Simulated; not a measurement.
An input (plane-wave PAW DFT at the PBE level (420 eV), no SOC):

Input:
```yaml
crystal:
  lattice:
    - [0, 2.5974585845, 2.675382342]
    - [2.5974585845, 0, 2.675382342]
    - [2.5974585845, 2.5974585845, 0]
  atoms:
    - { symbol: Sr, position: [0, 0, 0] }
    - { symbol: O, position: [0.5, 0.5, 0.5] }
basis: { ecutwfc: 420, ecutrho_ratio: 4, xc_grid: 2, fft_grid_basis: typed }
kpoints: { mp_grid: { grid: [11, 11, 11] } }
hamiltonian:
  xc: pbe
  dispersion: none
  pseudopotentials: { kind: paw }
scf: { occupations: { method: fermi_dirac, width: 0.05 }, convergence: { dr2_threshold: 0.0000000002 } }
relax: { f_tol: 0.005, max_steps: 50 }
output: { forces: true, stress: true }
checkpoint: { write: state.ck, write_every: 1000 }
```

Q: Which symmetry and how many k-points will the program report, and about how many plane waves at Γ?

A: Space group I4/mmm (ITA 139) with 16 operations, k-points 126 of 1331, and 717 plane waves at Γ.

Q: And the final pressure?

A: -2.19 GPa (compression positive).

The cells carry an imposed strain or load. No phonon test of stability was made. The cell was made from SrO in the rock salt structure (space group Fm-3m, No. 225) by this change: uniaxial strain ε_zz = +3.00 %.
